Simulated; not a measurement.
## BN: response to strain

The parent structure is BN in the zinc blende structure (space group F-43m, No. 216).

```xyz
2
Lattice="0.0000 1.8123 1.8123 1.8123 0.0000 1.8123 1.8123 1.8123 0.0000" Properties=species:S:1:pos:R:3 pbc="T T T"
B      0.0000     0.0000     0.0000
N      0.9062     0.9062     0.9062
```

Cartesian axes are those of the cell as printed.

Strains are applied to the cell and any free atomic positions relax; under biaxial strain the out-of-plane vector relaxes too.

Computed with PBE, PAW, 420 eV (spin-orbit coupling left out).

Candidates:
(a) biaxial strain +0.50 %, plane normal [001], relaxed out of plane
(b) biaxial strain +3.00 %, plane normal [001], relaxed out of plane
(c) biaxial strain −2.50 %, plane normal [001], relaxed out of plane

Notes on the quantities. energy relative to the base: free energy F.

Problem. Order them by energy relative to the base, lowest first.

Solution. (a) biaxial strain +0.50 %, plane normal [001], relaxed out of plane (+0.8 meV/atom), (c) biaxial strain −2.50 %, plane normal [001], relaxed out of plane (+21 meV/atom), (b) biaxial strain +3.00 %, plane normal [001], relaxed out of plane (+27 meV/atom)

No phonon test of stability was made.
